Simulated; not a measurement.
A structure of Be 10H (hccchchhcc) (a stacking that need not occur in nature) off equilibrium:

```yaml
crystal:
  lattice:
    - [2.23241, 0.00000, 0.00000]
    - [-1.11620, 1.93332, 0.00000]
    - [0.00000, 0.00000, 18.22752]
  atoms:
    - { symbol: Be, position: [0.00000, 0.00000, 0.00000] }
    - { symbol: Be, position: [0.66667, 0.33333, 0.10000] }
    - { symbol: Be, position: [0.33333, 0.66667, 0.20000] }
    - { symbol: Be, position: [0.00000, 0.00000, 0.30000] }
    - { symbol: Be, position: [0.66667, 0.33333, 0.40000] }
    - { symbol: Be, position: [0.00000, 0.00000, 0.50000] }
    - { symbol: Be, position: [0.33333, 0.66667, 0.60000] }
    - { symbol: Be, position: [0.00000, 0.00000, 0.70000] }
    - { symbol: Be, position: [0.33333, 0.66667, 0.80000] }
    - { symbol: Be, position: [0.66667, 0.33333, 0.90000] }
```

All values below come from PBE (plane waves to 420 eV, PAW). Spin–orbit coupling is left out. Its k-point mesh 21×21×2, Fermi–Dirac width 0.05 eV.

Q: What forces act on the atoms (eV/Å, in the order given), and what is the pressure?

A: 
| atom | Fx | Fy | Fz |
|---|---|---|---|
| Be1 | 0.000 | 0.000 | -0.001 |
| Be2 | 0.000 | 0.000 | -0.142 |
| Be3 | 0.000 | 0.000 | -0.004 |
| Be4 | 0.000 | 0.000 | 0.141 |
| Be5 | 0.000 | 0.000 | 0.003 |
| Be6 | 0.000 | 0.000 | -0.023 |
| Be7 | 0.000 | 0.000 | 0.122 |
| Be8 | 0.000 | 0.000 | -0.122 |
| Be9 | 0.000 | 0.000 | -0.109 |
| Be10 | 0.000 | 0.000 | 0.134 |

Pressure: 0.23 GPa.
